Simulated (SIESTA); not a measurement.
## Input and output of a self-consistent single point for CsPbI3 (P1, 5 atoms in the cell) (SIESTA)

Method of the run: GGA PBEsol, numerical atomic orbitals DZP, PseudoDojo PBEsol standard norm-conserving potentials (rewritten from UPF to PSML) in SIESTA 5.4.2.

Input as run:

```
# files in the folder: Cs.psml Pb.psml I.psml (PseudoDojo PBEsol standard)
SystemName  CsPbI3
SystemLabel CsPbI3

NumberOfAtoms                5
NumberOfSpecies              3
%block ChemicalSpeciesLabel
  1 55 Cs
  2 82 Pb
  3 53 I
%endblock ChemicalSpeciesLabel
LatticeConstant              1.0 Bohr
%block LatticeVectors
    11.858295994    0.000000000    0.000000000
     0.000000000   11.858295994    0.000000000
     0.000000000    0.000000000   11.858295994
%endblock LatticeVectors
AtomicCoordinatesFormat      ScaledCartesian
%block AtomicCoordinatesAndAtomicSpecies
     5.930665859    5.986720024    5.971161940  1
     0.000545482    0.012463069   -0.059836962  2
     0.084644517   -0.017775586    5.942974770  3
     5.872560208   -0.006984536    0.001743170  3
    -0.030108214    5.883873023    0.002253076  3
%endblock AtomicCoordinatesAndAtomicSpecies

XC.functional                GGA
XC.authors                   PBEsol
PAO.BasisSize                DZP
PAO.EnergyShift              0.01 Ry
MeshCutoff                   350 Ry
%block kgrid.MonkhorstPack
    3   0   0  0.5
    0   3   0  0.5
    0   0   3  0.5
%endblock kgrid.MonkhorstPack
OccupationFunction           MP
OccupationMPOrder            0
ElectronicTemperature        0.01 eV

MaxSCFIterations             150
SCF.Mixer.Method             Broyden
SCF.Mixer.Weight             0.1
SCF.Mixer.History            6
SCF.DM.Tolerance             1.0E-05
Diag.ParallelOverK           true
WriteForces                  true
```

Output, abridged:

```
reinit: Reading from file input.fdf

reinit: System Name: CsPbI3
reinit: System Label: CsPbI3

coor:   Atomic-coordinates input format  =     Cartesian coordinates
coor:                                          (in units of alat)

siesta: Atomic coordinates (Bohr) and species
siesta:      5.93067   5.98672   5.97116  1        1
siesta:      0.00055   0.01246  -0.05984  2        2
siesta:      0.08464  -0.01778   5.94297  3        3
siesta:      5.87256  -0.00698   0.00174  3        4
siesta:     -0.03011   5.88387   0.00225  3        5

siesta: System type = bulk

initatomlists: Number of atoms, orbitals, and projectors:      5    66   140

siesta: ******************** Simulation parameters ****************************
redata: Spin configuration                          = none
redata: Time-Reversal Symmetry                      = T
redata: Number of Atomic Species                    =        3
redata: Mesh Cutoff                                 =   350.0000 Ry
redata: Net charge of the system                    =     0.0000 |e|
redata: Min. number of SCF Iter                     =        0
redata: Max. number of SCF Iter                     =      150
redata: SCF convergence failure will abort job
redata: SCF mix quantity                            = Hamiltonian
redata: Mix DM or H after convergence               =   F
redata: Recompute H after scf cycle                 =   F
redata: Mix DM in first SCF step                    =   T
redata: No kicks to SCF
redata: DM Mixing Weight for Kicks                  =     0.5000
redata: Require Harris convergence for SCF          =   F
redata: Harris energy tolerance for SCF             =     0.000100 eV
redata: Require DM convergence for SCF              =   T
redata: DM tolerance for SCF                        =     0.000010
redata: Require EDM convergence for SCF             =   F
redata: EDM tolerance for SCF                       =     0.001000 eV
redata: Require H convergence for SCF               =   T
redata: Hamiltonian tolerance for SCF               =     0.001000 eV
redata: Require (free) Energy convergence for SCF   =   F
redata: (free) Energy tolerance for SCF             =     0.000100 eV
redata: Using DFT-D3 dispersion                     =   F
redata: Using Saved Data (generic)                  =   F
redata: Method of Calculation                       = Diagonalization
redata: Electronic Temperature                      =   116.0452 K
redata: Number of TDED substeps                     =        3
redata: Dynamics option                             = Single-point calculation
redata: Save all siesta data in one NC              =   F
redata: ***********************************************************************

%block SCF.Mixers
  Broyden
%endblock SCF.Mixers

%block SCF.Mixer.Broyden
  # Mixing method
  method broyden

  # Mixing options
  weight 0.1000
  weight.linear 0.1000
  weight.prime 0.1000
  history 6
%endblock SCF.Mixer.Broyden

DM_history_depth set to one: no extrapolation allowed by default for geometry relaxation
Size of DM history Fstack: 1
Total number of electrons:    44.000000
Total ionic charge:    44.000000

* ProcessorY, Blocksize:    1  64

* Orbital distribution balance (max,min):    66    66

k-point displ. along   1 input, could be:     0.50    0.00
k-point displ. along   2 input, could be:     0.50    0.00
k-point displ. along   3 input, could be:     0.50    0.00
 Kpoints in:           18 . Kpoints trimmed:           18

siesta: k-grid: Number of k-points = 18
siesta: k-points from Monkhorst-Pack grid
siesta: k-cutoff (effective) =     9.413 Ang
siesta: k-point supercell and displacements
siesta: k-grid:     3     0     0      0.500
siesta: k-grid:     0     3     0      0.500
siesta: k-grid:     0     0     3      0.500

diag: Algorithm                                     = D&C
diag: Parallel over k                               =   F
diag: Use parallel 2D distribution                  =   F
diag: Parallel block-size                           = 64
diag: Parallel distribution                         =     1 x     1
diag: Used triangular part                          = Lower
diag: Absolute tolerance                            =  0.100E-15
diag: Orthogonalization factor                      =  0.100E-05
diag: Memory factor                                 =  1.0000

superc: Internal auxiliary supercell:     5 x     5 x     5  =     125
superc: Number of atoms, orbitals, and projectors:    625   8250  17500

                        Single-point calculation

superc: Internal auxiliary supercell:     5 x     5 x     5  =     125
superc: Number of atoms, orbitals, and projectors:    625   8250  17500

outcell: Unit cell vectors (Ang):
        6.275140    0.000000    0.000000
        0.000000    6.275140    0.000000
        0.000000    0.000000    6.275140

outcell: Cell vector modules (Ang)   :    6.275140    6.275140    6.275140
outcell: Cell angles (23,13,12) (deg):     90.0000     90.0000     90.0000
outcell: Cell volume (Ang**3)        :    247.0986
new_DM -- step:     1
Initializing Density Matrix...

Attempting to read DM from file... Failed...
DM filled with atomic data:

InitMesh: MESH = 72 x 72 x 72 = 373248
InitMesh: Mesh cutoff (required, used) =   350.000   363.848 Ry

stepf: Methfessel-Paxton step function
       Using Hermite-Gauss polynomials of order  0

        iscf     Eharris(eV)        E_KS(eV)     FreeEng(eV)     dDmax    Ef(eV) dHmax(eV)
   scf:    1    -3596.047877    -3590.058816    -3590.058816  0.750623 -3.204136  4.852192
   scf:    2    -3590.420919    -3590.243760    -3590.243760  0.014681 -3.418022  4.029473
   scf:    3    -3590.834424    -3590.632592    -3590.632592  0.067963 -3.523972  0.496570
   scf:    4    -3590.643756    -3590.638454    -3590.638454  0.003265 -3.558589  0.438933
   scf:    5    -3590.654167    -3590.647258    -3590.647258  0.017464 -3.824478  0.066272
   scf:    6    -3590.647571    -3590.647421    -3590.647421  0.000572 -3.831291  0.050492
   [... 9 lines left out ...]
   scf:   16    -3590.647636    -3590.647636    -3590.647636  0.000017 -3.852741  0.001066
   scf:   17    -3590.647636    -3590.647636    -3590.647636  0.000014 -3.852673  0.000938
   scf:   18    -3590.647636    -3590.647636    -3590.647636  0.000012 -3.852615  0.000831
   scf:   19    -3590.647636    -3590.647636    -3590.647636  0.000010 -3.852566  0.000739
   scf:   20    -3590.647636    -3590.647636    -3590.647636  0.000009 -3.852524  0.000659

SCF Convergence by DM+H criterion
max |DM_out - DM_in|         :     0.0000091576
max |H_out - H_in|      (eV) :     0.0006593039
SCF cycle converged after 20 iterations

Using DM_out to compute the final energy and forces

siesta: E_KS(eV) =            -3590.6476

siesta: E_KS - E_eggbox =     -3590.6476

siesta: Atomic forces (eV/Ang):
     1   -0.001336   -0.003004   -0.003384
     2   -0.064001   -0.037814    0.037411
     3    0.005663   -0.010954   -0.067899
     4    0.068937   -0.009242    0.017299
     5   -0.010960    0.059234    0.017481
   Tot   -0.001697   -0.001780    0.000909
   Max    0.068937
   Res    0.037222    sqrt( Sum f_i^2 / 3N )
   Max    0.068937    constrained

Stress tensor Voigt[x,y,z,yz,xz,xy] (kbar):        2.43        2.45        2.36       -0.01       -0.03        0.02
(Free)E + p*V (eV/cell)    -3591.0197
Target enthalpy (eV/cell)    -3590.6476

siesta: Program's energy decomposition (eV):
siesta: Ebs     =      -582.936443
siesta: Eions   =      4886.448655
siesta: Ena     =       983.969166
siesta: Ekin    =      1342.142709
siesta: Enl     =       -23.674955
siesta: Eso     =         0.000000
siesta: Edftu   =         0.000000
siesta: DEna    =        28.660156
siesta: DUscf   =         0.850836
siesta: DUext   =         0.000000
siesta: Ex      =      -947.995729
siesta: Ec      =       -88.151166
siesta: Exc     =     -1036.146894
siesta: Eharris =     -3590.647636
siesta: Etot    =     -3590.647636
siesta: FreeEng =     -3590.647636

siesta: Atomic forces (eV/Ang):
siesta:      1   -0.001336   -0.003004   -0.003384
siesta:      2   -0.064001   -0.037814    0.037411
siesta:      3    0.005663   -0.010954   -0.067899
siesta:      4    0.068937   -0.009242    0.017299
siesta:      5   -0.010960    0.059234    0.017481
siesta: ----------------------------------------
siesta:    Tot   -0.001697   -0.001780    0.000909

siesta: Stress tensor (static) (eV/Ang**3):
siesta:     0.001517    0.000012   -0.000017
siesta:     0.000012    0.001528   -0.000004
siesta:    -0.000017   -0.000004    0.001471

siesta: Cell volume =        247.098585 Ang**3

siesta: Pressure (static):
siesta:                Solid            Molecule  Units
siesta:          -0.00001640         -0.00001880  Ry/Bohr**3
siesta:          -0.00150567         -0.00172570  eV/Ang**3
siesta:          -2.41235597         -2.76486825  kBar
```

The run converged in 20 iterations.

The starting cell comes from a database of computed structures (which also holds hypothetical and non-ambient phases and stackings), without a prior relaxation at this level. Its atoms were displaced at random from the sites of space group no. 221. Values carry the incompleteness of an atom-centred basis.

Cost on one core of a shared machine: roughly 40 s.
